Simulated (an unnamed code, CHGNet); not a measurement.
**How well does each level of theory give the formation enthalpy of A15 Nb₃Sn (cubic form, which distorts at low temperature)?**

Reference value: -0.158 ± 0.02 eV/atom (measured, 298 K, copied from a table, unchecked, no zero-point or thermal correction; as tabulated in Wang et al. (2021), doi:10.1038/s41598-021-94550-5).

```json
[
 {"level (code)": "CHGNet-r²SCAN", "value (eV/atom)": "-0.264", "difference (eV/atom)": "-0.106"},
 {"level (code)": "LDA (unnamed code)", "value (eV/atom)": "-0.215", "difference (eV/atom)": "-0.057"},
 {"level (code)": "PBE (unnamed code)", "value (eV/atom)": "-0.185", "difference (eV/atom)": "-0.027"},
 {"level (code)": "PBE-D3(BJ) (unnamed code)", "value (eV/atom)": "-0.207", "difference (eV/atom)": "-0.049"},
 {"level (code)": "PBE-D4 (unnamed code)", "value (eV/atom)": "-0.216", "difference (eV/atom)": "-0.058"},
 {"level (code)": "PBEsol-D3(BJ) (unnamed code)", "value (eV/atom)": "-0.236", "difference (eV/atom)": "-0.078"},
 {"level (code)": "r²SCAN (unnamed code)", "value (eV/atom)": "-0.260", "difference (eV/atom)": "-0.102"},
 {"level (code)": "r²SCAN-D4 (unnamed code)", "value (eV/atom)": "-0.268", "difference (eV/atom)": "-0.110"},
 {"level (code)": "PBE0 (unnamed code)", "value (eV/atom)": "-0.326", "difference (eV/atom)": "-0.168"}
]
```

The levels aren't ranked, since the reference is unchecked and has no zero-point or thermal correction. Its stated uncertainty of 0.02 eV/atom is smaller than every difference in the table.

The reference isn't brought to a static lattice, while the calculations are for one, so the differences are not the levels' errors alone.  Density-functional levels without +SOC have no spin–orbit coupling, which shifts binding energies of heavy elements. LDA, PBE, PBE-D3(BJ), PBE-D4, PBEsol-D3(BJ), r²SCAN, r²SCAN-D4, PBE0: symmetry holds this phase in the static calculation, where it need not be a minimum. PBE0: the run has no spin polarisation, so it can have missed a magnetic state. Each level is taken at its own relaxed cell. Cutoffs and k meshes differ between the levels. The unnamed code's density-functional and Hartree–Fock values are scalar-relativistic unless marked +SOC, with PAW data made under PBE.

Machine-learned potentials (CHGNet-r²SCAN) are trained on DFT data: a solid inside that data is no test of them.

Differences are worked out from the printed values.

The unnamed code is a program for electronic structure.
